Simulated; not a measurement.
Worked example: zone-centre phonon calculation of InCuS₂ (I-42d, 8 atoms in the cell).

Method: PBE (plane waves, PAW).

```xyz
8
Lattice="-2.8016 2.8016 5.6465 2.8016 -2.8016 5.6465 2.8016 2.8016 -5.6465" Properties=species:S:1:pos:R:3 pbc="T T T"
In     0.0000     0.0000     5.6465
In     2.8016     0.0000     2.8233
Cu     0.0000     2.8016     2.8233
Cu     0.0000     0.0000     0.0000
S      1.5622     1.4008     7.0582
S      4.2024     1.2394    -1.4116
S      1.2394     1.4008     1.4116
S     -1.4008     1.5622     4.2349
```

Reference input (self-consistent single point, DFT, PBE, plane waves, default PAW files): basis.ecutwfc = 420 eV; kpoints.mp_grid.grid = 4 4 4; hamiltonian.xc = pbe; hamiltonian.pseudopotentials = {kind: paw} (the program's default PAW files); scf.occupations.method = fermi_dirac; scf.occupations.width = 0.05 eV. This run's input differs from it in these lines:

```diff
@@ -23,6 +23,4 @@
   occupations: { method: fermi_dirac, width: 0.05 eV }
-output:
-  forces: true
-  eigenvalues: true
-  stress: true
+phonons:
+  method: dfpt
```

Log, with long lists cut:

```
SCF iter   1: F=—  HF=-28058.218246 eV  |F-HF|=—  |Δ(HF+E_count)|=         —  Δρ=5.77e-4  dr2=5.04e-4  ethr=1.77e-3  ⟨swp⟩=6.6  Hψ=7304  notcnv=0  defer=13
all-band conjugate gradients solve this SCF's bands
preconditioner: auto → Resta (q_TF=auto, 2.428 Å⁻¹)
SCF iter   2: F=—  HF=-28058.219677 eV  |F-HF|=—  |Δ(HF+E_count)|=   1.43e-3  Δρ=4.50e-4  dr2=2.10e-4  ethr=5.73e-7  ⟨swp⟩=3.0  Hψ=4343  notcnv=0  defer=57
   [... lines left out ...]
SCF iter   8: F=—  HF=-28058.219865 eV  |F-HF|=—  |Δ(HF+E_count)|=   3.87e-9  Δρ=1.10e-6  dr2=2.33e-9  ethr=1.71e-11  ⟨swp⟩=2.0  Hψ=2598  notcnv=0  defer=57
SCF iter   9: F=—  HF=-28058.219865 eV  |F-HF|=—  |Δ(HF+E_count)|=   1.47e-9  Δρ=2.31e-7  dr2=9.36e-11  ethr=2.65e-12  ⟨swp⟩=2.0  Hψ=2626  notcnv=0  defer=57
SCF iter  10: F=—  HF=-28058.219865 eV  |F-HF|=—  |Δ(HF+E_count)|=  8.73e-11  Δρ=1.61e-7  dr2=3.15e-11  ethr=1.00e-12  ⟨swp⟩=2.6  Hψ=2885  notcnv=0  defer=57
SCF iter  11: F=-28058.219865 eV  HF=-28058.219865 eV  |F-HF|=7.28e-12  |Δ(HF+E_count)|=    0.00e0  Δρ=4.10e-8  dr2=2.89e-12  ethr=1.00e-12  ⟨swp⟩=9.6  Hψ=8935  notcnv=0
SCF 1 converged in 11 iterations: F = -28058.219865 eV  dr2 = 2.89e-12
DFPT response loops at Γ: preconditioner auto → Kerker (q_TF=auto, 2.428 Å⁻¹) (partly filled bands, converged f_vac=0.053) …
Free energy (F): -28058.219865 eV
Internal energy: -28058.215127 eV  (E = F + TS)
E sigma→0 (E₀):  -28058.217496 eV
Entropy (-TS):   -0.004738 eV (-0.592 meV/atom)
Fermi energy:    7.528386 eV
--- Phonons (Γ-DFPT): 7 representative perturbations + reference, on 36 of 64 k-points (Σ response iterations 26) ---
   [... lines left out ...]
  ASR residual per site (eV/Å²): 7.04e-6 7.04e-6 6.32e-5 6.32e-5 1.98e-5 1.98e-5 1.98e-5 1.98e-5
  Γ frequencies (cm⁻¹): 0.00 0.00 0.00 71.38 71.38 75.41 83.25 83.25 88.51 127.95 127.95 143.52 209.86 219.89 219.89 257.62 261.63 269.06 269.06 285.46 285.46 288.30 293.15 293.90
  non-analytic LO–TO correction: not included (Born effective charges unavailable; polar crystals: no LO–TO splitting at Γ)
```

The run converged in 11 iterations. 

Summary of the result:
* **Free energy E − TS (on the zero of these files)**: -28058.2199 eV
* **Fermi level (on the code's own zero)**: 7.53 eV
* **Zone-centre frequencies (cm⁻¹; negative means imaginary)**: 0, 0, 0, 71, 71, 75, 83, 83, 89, 128, 128, 144, 210, 220, 220, 258, 262, 269, 269, 285, 285, 288, 293, 294

The starting cell comes from a database of computed structures (which also holds hypothetical and non-ambient phases and stackings), without a prior relaxation at this level. Its lattice was rescaled by a random factor within 2.5 % of one. Spin polarisation is off. InCuS₂ is a semiconductor, but PBE leaves a gap of only about 0.02 eV on this 4 × 4 × 4 mesh, less than the smearing width of 0.05 eV. The bands at the gap are therefore partly filled, and the frequencies are those of this smeared state, without LO–TO splitting.

Cost on one core of a shared machine: roughly 6 min.

Keys are those of the program.
